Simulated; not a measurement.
Start of a relaxation of (AlP)7/(MgS)7 zinc blende (110) superlattice on AlP (MgS held in this type, which need not be the stable form):

```
CELL_PARAMETERS angstrom
      3.89517     0.00000     0.00000
      0.00000     5.50745     0.00000
      0.00000     0.00000    28.06537
ATOMIC_POSITIONS crystal
  Al 0.00000 0.00000 0.00000
  P  0.50000 0.25000 0.00000
  Al 0.50000 0.50000 0.06939
  P  0.00000 0.75000 0.06939
  Al 0.00000 0.00000 0.13879
  P  0.50000 0.25000 0.13879
  Al 0.50000 0.50000 0.20818
  P  0.00000 0.75000 0.20818
  Al 0.00000 0.00000 0.27758
  P  0.50000 0.25000 0.27758
  Al 0.50000 0.50000 0.34697
  P  0.00000 0.75000 0.34697
  Al 0.00000 0.00000 0.41637
  P  0.50000 0.25000 0.41637
  Mg 0.50000 0.50000 0.48780
  S  0.00000 0.75000 0.48780
  Mg 0.00000 0.00000 0.56126
  S  0.50000 0.25000 0.56126
  Mg 0.50000 0.50000 0.63472
  S  0.00000 0.75000 0.63472
  Mg 0.00000 0.00000 0.70818
  S  0.50000 0.25000 0.70818
  Mg 0.50000 0.50000 0.78165
  S  0.00000 0.75000 0.78165
  Mg 0.00000 0.00000 0.85511
  S  0.50000 0.25000 0.85511
  Mg 0.50000 0.50000 0.92857
  S  0.00000 0.75000 0.92857
```

Calculation: PBE (plane waves to 420 eV, PAW). No spin–orbit coupling. Its k-point mesh 6×5×1, Fermi–Dirac width 0.01 eV.

Held fixed: cell quantities a, b, angles; free forces relaxed under 0.02 eV/Å.

**Question.** What does it relax into, and how much energy is released?

**Answer.** The energy falls by 0.324 eV, and the end has space group Pmm2, which the start had and the run cannot lower.

```
CELL_PARAMETERS angstrom
      3.89517     0.00000     0.00000
      0.00000     5.50745     0.00000
      0.00000     0.00000    28.17352
ATOMIC_POSITIONS crystal
  Al 0.00000 0.98927 0.00276
  P  0.50000 0.22902 0.00114
  Al 0.50000 0.47301 0.07014
  P  0.00000 0.72327 0.06946
  Al 0.00000 0.97431 0.13890
  P  0.50000 0.22427 0.13929
  Al 0.50000 0.47411 0.20818
  P  0.00000 0.72431 0.20818
  Al 0.00000 0.97431 0.27747
  P  0.50000 0.22427 0.27708
  Al 0.50000 0.47301 0.34623
  P  0.00000 0.72327 0.34691
  Al 0.00000 0.98927 0.41361
  P  0.50000 0.22902 0.41522
  Mg 0.50000 0.50421 0.48567
  S  0.00000 0.77633 0.48594
  Mg 0.00000 0.01987 0.56012
  S  0.50000 0.28268 0.56129
  Mg 0.50000 0.51993 0.63469
  S  0.00000 0.78372 0.63408
  Mg 0.00000 0.01902 0.70818
  S  0.50000 0.28277 0.70818
  Mg 0.50000 0.51993 0.78167
  S  0.00000 0.78372 0.78228
  Mg 0.00000 0.01987 0.85625
  S  0.50000 0.28268 0.85508
  Mg 0.50000 0.50421 0.93070
  S  0.00000 0.77633 0.93043
```
